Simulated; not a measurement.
Rb2GeF6, pressure series

The parent structure is Rb2GeF6 (space group P-3m1, No. 164).

Space group P-3m1 (No. 164); a = 5.8292 Å, b = 5.8292 Å, c = 4.7741 Å, α = 90.00°, β = 90.00°, γ = 120.00°

| atom | site | symmetry | x | y | z |
|---|---|---|---|---|---|
| Rb | 2d | 3m. | 0.6667 | 0.3333 | 0.3012 |
| Ge | 1a | -3m. | 0.0000 | 0.0000 | 0.0000 |
| F | 6i | .m. | 0.1481 | 0.2962 | 0.2131 |

Cell and atoms are relaxed at each pressure.

The values are results of an electronic-structure code, r2SCAN, PAW, cutoff 500 eV, no spin-orbit coupling, not measurements.

```json
[
 {"variant": "base", "lattice parameter a": "5.829 Å", "band gap": "7.25 eV", "electron mass": "0.62 mₑ along c, 0.59 mₑ across (at Γ)", "smallest direct gap": "7.26 eV"},
 {"variant": "pressure 0.3 GPa", "lattice parameter a": "5.813 Å", "band gap": "7.28 eV", "electron mass": "0.63 mₑ along c, 0.59 mₑ across (at Γ)", "smallest direct gap": "7.29 eV"},
 {"variant": "pressure 0.7 GPa", "lattice parameter a": "5.795 Å", "band gap": "7.32 eV", "electron mass": "0.63 mₑ along c, 0.59 mₑ across (at Γ)", "smallest direct gap": "7.33 eV"},
 {"variant": "pressure 1.5 GPa", "lattice parameter a": "5.760 Å", "band gap": "7.39 eV", "electron mass": "0.64 mₑ along c, 0.60 mₑ across (at Γ)", "smallest direct gap": "7.41 eV"},
 {"variant": "pressure 3 GPa", "lattice parameter a": "5.706 Å", "band gap": "7.51 eV", "electron mass": "0.65 mₑ along c, 0.60 mₑ across (at Γ)", "smallest direct gap": "7.54 eV"},
 {"variant": "pressure 5 GPa", "lattice parameter a": "5.646 Å", "band gap": "7.65 eV", "electron mass": "0.67 mₑ along c, 0.61 mₑ across (at Γ)", "smallest direct gap": "7.68 eV"},
 {"variant": "pressure 7.5 GPa", "lattice parameter a": "5.584 Å", "band gap": "7.79 eV", "electron mass": "–", "smallest direct gap": "7.82 eV"},
 {"variant": "pressure 10 GPa", "lattice parameter a": "5.531 Å", "band gap": "7.92 eV", "electron mass": "0.70 mₑ along c, 0.63 mₑ across (at Γ)", "smallest direct gap": "7.95 eV"}
]
```

Load acts through the strain it causes; cell and atoms are relaxed under it. Masses are band curvatures over ±0.01 Å⁻¹ around the edge. Whether these cells are dynamically stable was not tested. Competing high-pressure phases were not computed.
